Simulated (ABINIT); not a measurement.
**Short convergence ladders for NiSi2 (I4mm, 3 atoms in the cell)**

```
NiSi2
1.0
    0.00000     2.69688     2.69688
    2.69688     0.00000     2.69688
    2.69688     2.69688     0.00000
Si Ni
2 1
Direct
  0.25000   0.25000   0.25000
  0.75000   0.75000   0.75000
  0.00927   0.00927   0.99073
```

Base method: PBE, PAW (JTH v2.0 PBE PAW) (plane waves; ABINIT).

Base settings: pseudos = [Si.GGA_PBE-JTH.xml, Ni.GGA_PBE-JTH.xml]; ecut = 30 Ha; pawecutdg = 60 Ha; pawxcdev = 0; ixc = 11; occopt = 7; tsmear = 0.00367493 Ha; ngkpt = 5 5 5; nshiftk = 1; shiftk = 0 0 0.

The count of work is k-points × plane waves × bands × iterations; it is no time. 

**Shifted k-point meshes**

In this ladder: shiftk = 0.5 0.5 0.5; chksymbreak = 0. In this fcc-type primitive cell, such a single shift gives meshes that lack the crystal's symmetry, so the ladder doesn't show how symmetry-preserving shifted meshes converge.

Only quantities that move along the ladder and can be compared are tabulated.

| ngkpt | free energy less the last step's (meV/atom) | pressure (GPa) | largest difference of a force vector from the last step's (eV/Å) | count of work / last |
|---|---|---|---|---|
| 2 2 2 | 88.13 | -2.64 | 0.019 | 0.027 |
| 4 4 4 | 6.79 | 0.73 | 0.022 | 0.18 |
| 6 6 6 | -2.87 | 0.49 | 0.004 | 0.66 |
| 7 7 7 | 0.00 | 1.30 | 0.000 | 1.0 |

Coarsest ngkpt that holds the forces within 0.01 eV/Å of the last step, with all finer ones: 6 6 6; the step before is off by 0.022 eV/Å.

Coarsest ngkpt that holds the pressure within 1 GPa: not settled: the last two steps still differ by 0.81 GPa, over half the tolerance, so the ladder does not show it.

Coarsest ngkpt that holds the free energy within 5 meV/atom: not settled: the last two steps still differ by 2.9 meV/atom, over half the tolerance, so the ladder does not show it.

**The k-point mesh at a smearing width of 0.05 eV**

In this ladder: tsmear = 0.00183747 Ha.

Only quantities that move along the ladder and can be compared are tabulated.

```tsv
ngkpt	free energy less the last step's (meV/atom)	pressure (GPa)	count of work / last
4 4 4	39.98	2.12	0.12
6 6 6	1.82	1.67	0.25
7 7 7	-4.65	0.83	0.35
10 10 10	0.00	1.14	1.0
```

Coarsest ngkpt that holds the free energy within 5 meV/atom: not settled: the last two steps still differ by 4.6 meV/atom, over half the tolerance, so the ladder does not show it.

Coarsest ngkpt that holds the pressure within 0.2 GPa: not settled: the last two steps still differ by 0.30 GPa, over half the tolerance, so the ladder does not show it.

On the base run: the starting cell has typed, rounded lattice constants, without a prior relaxation at this level. Its lattice was rescaled by up to half a per cent. One atom was moved a little off its site on purpose. Spin polarisation is off.
